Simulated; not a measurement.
**Functionals side by side, with their cost (level): a (001) slab of CdTe (cut from a parent of space group no. 216; 4 atoms in the cell)**

```
CELL_PARAMETERS angstrom
      4.69221     0.00000     0.00000
     -4.69221     4.69221     0.00000
      0.00000     0.00000    14.92320
ATOMIC_POSITIONS crystal
  Cd 0.00000 0.00000 0.66495
  Cd 0.00000 0.50000 0.44502
  Te 0.50000 0.50000 0.55498
  Te 0.50000 0.00000 0.33505
```

Program: an electronic-structure code, PAW files; each row names its functional.

Base settings: basis.ecutwfc = 30.9 Ry; kpoints.mp_grid.grid = 10 10 1; hamiltonian.xc = pbe; hamiltonian.pseudopotentials = {kind: paw} (the program's default PAW files); scf.occupations.method = fermi_dirac; scf.occupations.width = 0.0073 Ry; efield.axis = 3; efield.dipole_correction = true.

Differences are taken from r2SCAN (basis.ecutwfc: 30.9 Ry → 36.7 Ry), a reference of convenience: it is no measurement, and no ranking of the functionals follows. Where a row names another cutoff or potentials, its difference holds that change too.

Core times come from one kind of shared machine and are given to one figure; runs under 30 s give none.

The starting cell comes from a database of computed structures (which also holds hypothetical and non-ambient phases and stackings), without a prior relaxation at this level. The slab is cut from that crystal, and its faces are unrelaxed. Its lattice was rescaled in the plane by a random factor within 2.5 % of one. Spin polarisation is off, though cut faces can carry moments; the slab shows no gap.

```tsv
level	largest difference in the force on any atom (eV/Å)	core time / reference (rough)
LDA (PW92)	0.273	–
PBEsol	0.138	–
RPBE	0.365	–
revPBE	0.318	–
BLYP	0.478	–
PBE	0.188	–
r2SCAN (basis.ecutwfc: 30.9 Ry → 36.7 Ry)	0.000	1
```

Keys are those of the program.
